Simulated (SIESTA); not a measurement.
# Variants of one calculation on a (001) slab of CsCl (cut from a parent of space group no. 221; 4 atoms in the cell)

```xyz
4
Lattice="4.1437 0.0000 0.0000 0.0000 4.1437 0.0000 0.0000 0.0000 22.2155" Properties=species:S:1:pos:R:3 pbc="T T T"
Cs     0.0782     0.0095     9.9332
Cs     0.0501    -0.0796    14.2970
Cl     1.8961     2.0392     8.1504
Cl     2.1193     2.1746    12.0504
```

Base run A: GGA PBEsol, numerical atomic orbitals DZP, PseudoDojo PBEsol standard norm-conserving potentials (rewritten from UPF to PSML) run with SIESTA, self-consistent single point.

Its settings: XC.functional = GGA; XC.authors = PBEsol; potentials = PseudoDojo PBEsol standard; PAO.BasisSize = DZP; PAO.EnergyShift = 0.005 Ry; MeshCutoff = 400 Ry; kgrid.MonkhorstPack = 8 8 1; OccupationFunction = MP; OccupationMPOrder = 1; ElectronicTemperature = 100 meV; MaxSCFIterations = 150; SCF.Mixer.Method = Broyden; SCF.Mixer.Weight = 0.1; SCF.Mixer.History = 6; SCF.DM.Tolerance = 1.0E-04.

The starting cell comes from a database of computed structures (which also holds hypothetical and non-ambient phases and stackings), without a prior relaxation at this level. The slab is cut from that crystal, and its faces are unrelaxed. Its atoms were displaced at random. Spin polarisation is off, though cut faces can carry moments; the slab shows no gap. The two faces of this cut differ, and no dipole correction was used. Values carry the incompleteness of an atom-centred basis.

ΔF is the free energy per atom less that of run A. 

| run | change | ΔF (meV/atom) | largest force (eV/Å) | k-points | valence electrons |
|---|---|---|---|---|---|
| A | base | 0.00 | 0.945 | 37 | 32 |
| B | vacuum of 8 angstrom (first run: 16 Å) | -56.7 | 0.974 | 37 | 32 |
| C | MeshCutoff: 400 Ry → 800 Ry | 0.04 | 0.945 | 37 | 32 |
| D | 1 x 2 x 1 supercell, mesh divided to match; kgrid.MonkhorstPack: 8 8 1 → 8 4 1 | 0.00 | 0.945 | 19 | 64 |
| E | SCF.DM.Tolerance: 1.0E-04 → default; SCF.DM.Converge: default → false; SCF.H.Converge: default → false; SCF.FreeE.Converge: default → true; SCF.FreeE.Tolerance: default → 1.0E-10 eV | 0.00 | 0.945 | 37 | 32 |
| F | MeshCutoff: 400 Ry → 600 Ry | 0.03 | 0.945 | 37 | 32 |
| G | SCF.DM.Tolerance: 1.0E-04 → 1.0E-02 | 0.00 | 0.945 | 37 | 32 |
| H | MaxSCFIterations: 150 → 300; SCF.Mixer.Weight: 0.1 → 0.02 | 0.00 | 0.945 | 37 | 32 |
| I | PAO.SplitNorm: default → 0.05 | -4.9 | 0.923 | 37 | 32 |

Run E against A: The free energy hardly moves (within 1 meV/atom) and the largest force stays at 0.945 eV/Å.

Run F against A: The free energy is nearly the same (within 1 meV/atom) and the largest force stays at 0.945 eV/Å.

Run I against A: The free energy falls by 4.9 meV/atom and the largest force goes from 0.945 to 0.923 eV/Å.
